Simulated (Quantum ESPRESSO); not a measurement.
Input and output of a self-consistent single point for N2 (P1, 4 atoms in the cell) (Quantum ESPRESSO).

Method of the run: LDA (PZ), GBRV 1.5 ultrasoft (LDA) pseudopotentials (plane waves; Quantum ESPRESSO 7.5).

The change in words: atoms moved at random. Reference geometry:
```
N2
1.0
    4.16723     0.00000     0.00000
   -2.08361     3.60893     0.00000
    0.00000     0.00000     7.00600
N
4
Direct
  0.33333   0.66667   0.32893
  0.66667   0.33333   0.67107
  0.66667   0.33333   0.82893
  0.33333   0.66667   0.17107
```

Reference input (self-consistent single point, DFT, LDA (PZ), plane waves, GBRV 1.5 ultrasoft (LDA) pseudopotentials): ecutwfc = 40 Ry; ecutrho = 200 Ry; occupations = fixed; potentials = {N: n_lda_v1.2.uspp.F.UPF}; K_POINTS = automatic 5 5 3 0 0 0; nbnd = 14; conv_thr = 1e-08 Ry; mixing_beta = 0.7. This run's input differs from it in these lines:

```diff
@@ -9,5 +9,3 @@
 &SYSTEM
-    ibrav = 4
-    A = 4.167229975
-    C = 7.006000000
+    ibrav = 0
     nat = 4
@@ -25,7 +23,11 @@
 N     14.0070  n_lda_v1.2.uspp.F.UPF
+CELL_PARAMETERS {angstrom}
+   4.167230000     0.000000000     0.000000000
+  -2.083615000     3.608927000     0.000000000
+   0.000000000     0.000000000     7.006000000
 ATOMIC_POSITIONS {bohr}
-N     0.000000000    4.546589116    4.354842825
-N     3.937461675    2.273294558    8.884578404
-N     3.937461675    2.273294558   10.974553439
-N     0.000000000    4.546589116    2.264867790
+N     0.023207399    4.566130329    4.464346078
+N     3.992058543    2.266247331    8.764311502
+N     3.929208779    2.350145540   10.957064164
+N    -0.069555261    4.457250887    2.293120715
 K_POINTS {automatic}
```

Output (repeated stretches shortened):

```
     Self-consistent Calculation

     iteration #  1     ecut=    40.00 Ry     beta= 0.70

     total energy              =     -80.45141120 Ry
     estimated scf accuracy    <       0.20600031 Ry

     iteration #  2     ecut=    40.00 Ry     beta= 0.70

     total energy              =     -80.48263686 Ry
     estimated scf accuracy    <       0.01122221 Ry

     iteration #  3     ecut=    40.00 Ry     beta= 0.70

     total energy              =     -80.48406773 Ry
     estimated scf accuracy    <       0.00045064 Ry

   [... 3 blocks of this kind left out ...]

     iteration #  7     ecut=    40.00 Ry     beta= 0.70

     total energy              =     -80.48411731 Ry
     estimated scf accuracy    <       0.00000002 Ry

     iteration #  8     ecut=    40.00 Ry     beta= 0.70
     End of self-consistent calculation

     highest occupied, lowest unoccupied level (ev):    -6.0124    0.2930

!    total energy              =     -80.48411731 Ry
     estimated scf accuracy    <          7.3E-09 Ry

     convergence has been achieved in   8 iterations

     Forces acting on atoms (cartesian axes, Ry/au):

     atom    1 type  1   force =    -0.01029554   -0.01231365   -0.24095095
     atom    2 type  1   force =    -0.00801812    0.01094328    0.27989758
     atom    3 type  1   force =     0.00793111   -0.01096912   -0.27986420
     atom    4 type  1   force =     0.01038255    0.01233949    0.24091757

     Total force =     0.523116     Total SCF correction =     0.000163

          total   stress  (Ry/bohr**3)                   (kbar)     P=      -83.84
  -0.00003191  -0.00000046  -0.00000655           -4.69       -0.07       -0.96
  -0.00000046  -0.00003306  -0.00006915           -0.07       -4.86      -10.17
  -0.00000655  -0.00006915  -0.00164489           -0.96      -10.17     -241.97

   JOB DONE.
```

The run converged in 8 iterations. Against the reference run the free energy rises by 99.1 meV/atom, the pressure goes from -1.26 to -8.38 GPa, the largest force goes from 0.663 to 7.205 eV/Å and the gap on the mesh goes from 6.899 to 6.305 eV.

The starting cell comes from a database of computed structures (which also holds hypothetical and non-ambient phases and stackings), without a prior relaxation at this level. For this run, on top of that: atoms moved at random. Most of the pressure of about -8 GPa comes from the moved atoms, which stretch the N–N bonds, and not from the cell volume: the reference run in the same cell has -1.26 GPa. Forces in this geometry exceed 1 eV/Å.
